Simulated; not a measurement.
Consider the formation energy of MgSe (zinc blende, F-43m) from the elements. Reaction: Se (P3₁21) + Mg (hcp) → MgSe (zinc blende). The sign is products less reactants. The value is per atom of the solid.

MgSe (zinc blende, F-43m), 2 atoms in the cell; this is a cell whose start was taken from, or built on, an entry of a structure database, and that this text hasn't matched to a measured one, k-point mesh 10×10×10 on the run's own vectors.
```
MgSe
1.0
    0.00000     2.95755     2.95755
    2.95755     0.00000     2.95755
    2.95755     2.95755     0.00000
Mg Se
1 1
Direct
  0.00000   0.00000   0.00000
  0.25000   0.25000   0.25000
```

Se (P3₁21), 3 atoms in the cell, k-point mesh 12×12×8 on the run's own vectors. Conventional cell: a = b = 4.066 Å, c = 5.131 Å, α = β = 90.00°, γ = 120.00°.

Mg (hcp, P6₃/mmc), 2 atoms in the cell, k-point mesh 24×24×12 on the run's own vectors. Conventional cell: a = 3.1370 Å, b = 3.1370 Å, c = 5.1011 Å, α = 90.00°, β = 90.00°, γ = 120.00°.

All numbers come from an electronic-structure code, plane waves with PAW, the program's default PAW set, cutoff 500 eV. The structures are at rest with PBE+D3(BJ); other levels are single points on them. Neutral cells; Fermi-Dirac smearing of at most 0.10 eV in the solids, energies taken to zero width. The lattices are those relaxed with PBE+D3(BJ), so at other levels the solids can be strained, which adds to the spread. A dispersion term (D3(BJ), or D4 for r2SCAN) was computed beside these levels and is taken off wherever the name lacks it. Static lattices, no vibrational contributions.

Problem. What value does r2SCAN give?

Solution. -1.49 eV/atom, for Se (P3₁21) + Mg (hcp) → MgSe (zinc blende).

Problem. How does the value move with the functional?

Solution. 
```json
[
 {"Functional": "r2SCAN+D4", "value (eV/atom)": "-1.49", "less r2SCAN": "0.00"}
]
```

The levels shown span only 0.00 eV/atom, too little to tell them apart.
